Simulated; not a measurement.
## Energy of PbSe (space group No. 63) less that of rock-salt PbSe, by level of theory

No measured value is used here.

```
level (code)         value (meV/atom)
-------------------  ----------------
LDA                       43
PBE                       49
PBEsol                    43
PBE-D3(BJ)                42
PBE-D4                    41
```

Density-functional levels without +SOC have no spin–orbit coupling. LDA, PBE, PBEsol, PBE-D3(BJ), PBE-D4: the relaxation could not lower the start's symmetry, so the cell can be a saddle point above a distorted one. PBE-D4 is taken at the cells relaxed with PBE-D3(BJ), and each other level at its own relaxed cell. The PBE-D4 calculation warned that a distance in the relaxed geometry lies near a switch of the dispersion term. The program's density-functional and Hartree–Fock values are scalar-relativistic unless marked +SOC, with PAW data made under PBE.

The program is a code for electronic structure.
